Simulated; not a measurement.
(CdS)6/(CdSe)6 wurtzite (0001) superlattice on CdSe -3.0%

A (0001) superlattice of 6 layers of CdS and 6 of CdSe (both in the wurtzite type), in-plane lattice that of CdSe strained by -3 %; the cell holds Cd12S6Se6. Offsets are the edge of CdSe less that of CdS.

Levels used, each named beside its values: PBE (plane waves to 420 eV, PAW); r2SCAN (plane waves to 500 eV, PAW); HSE06 (plane waves to 420 eV, PAW); HSE06 with spin-orbit coupling (plane waves to 420 eV, PAW). Geometries and values that name no level are of the first. Values not marked SOC have no spin–orbit coupling; PBE gaps are too small against experiment. Its k-point mesh 9×9×1, Fermi–Dirac width 0.01 eV. HSE06 ran on meshes of its own (6×6×1, 6×6×3); its edges and gaps are taken over the mesh and over extra points off it, mostly where PBE has its edges.

```
Property                                                                                 Result
------------------------------------------------------------------------  ---------------------
period                                                                                  42.27 Å
in-plane lattice vector                                                                 4.251 Å
strain of bulk CdS held on this lattice, in plane and along the normal    +1.31 %, then -1.09 %
strain of bulk CdSe held on this lattice, in plane and along the normal   -3.00 %, then +2.53 %
PBE gap of the superlattice over the mesh and listed points off it                      0.51 eV
slope of the mean potential energy in CdS                                        +1.3 MV/cm × e
slope of the mean potential energy in CdSe                                       -1.1 MV/cm × e
HSE06 gap of the superlattice over the mesh and listed points off it                    1.40 eV
r2SCAN gap of the superlattice over the mesh and listed points off it                   0.95 eV
HSE06+SOC gap of the superlattice over the mesh and listed points off it                1.26 eV
valence offset, CdSe less CdS (PBE)                                                    +0.56 eV
conduction offset, CdSe less CdS (PBE)                                                 -0.03 eV
valence offset, CdSe less CdS (HSE06 edges on the PBE line-up)                         +0.63 eV
conduction offset, CdSe less CdS (HSE06 edges on the PBE line-up)                      -0.05 eV
```

```yaml
crystal:
  lattice:
    - [4.25132, 0.00000, 0.00000]
    - [-2.12566, 3.68175, 0.00000]
    - [0.00000, 0.00000, 42.26729]
  atoms:
    - { symbol: Cd, position: [0.33333, 0.66667, 0.00125] }
    - { symbol: S, position: [0.33333, 0.66667, 0.06195] }
    - { symbol: Cd, position: [0.66667, 0.33333, 0.08110] }
    - { symbol: S, position: [0.66667, 0.33333, 0.14192] }
    - { symbol: Cd, position: [0.33333, 0.66667, 0.16104] }
    - { symbol: S, position: [0.33333, 0.66667, 0.22187] }
    - { symbol: Cd, position: [0.66667, 0.33333, 0.24099] }
    - { symbol: S, position: [0.66667, 0.33333, 0.30182] }
    - { symbol: Cd, position: [0.33333, 0.66667, 0.32094] }
    - { symbol: S, position: [0.33333, 0.66667, 0.38176] }
    - { symbol: Cd, position: [0.66667, 0.33333, 0.40088] }
    - { symbol: S, position: [0.66667, 0.33333, 0.46170] }
    - { symbol: Cd, position: [0.33333, 0.66667, 0.48069] }
    - { symbol: Se, position: [0.33333, 0.66667, 0.54417] }
    - { symbol: Cd, position: [0.66667, 0.33333, 0.56758] }
    - { symbol: Se, position: [0.66667, 0.33333, 0.63085] }
    - { symbol: Cd, position: [0.33333, 0.66667, 0.65428] }
    - { symbol: Se, position: [0.33333, 0.66667, 0.71756] }
    - { symbol: Cd, position: [0.66667, 0.33333, 0.74100] }
    - { symbol: Se, position: [0.66667, 0.33333, 0.80429] }
    - { symbol: Cd, position: [0.33333, 0.66667, 0.82773] }
    - { symbol: Se, position: [0.33333, 0.66667, 0.89103] }
    - { symbol: Cd, position: [0.66667, 0.33333, 0.91447] }
    - { symbol: Se, position: [0.66667, 0.33333, 0.97775] }
```
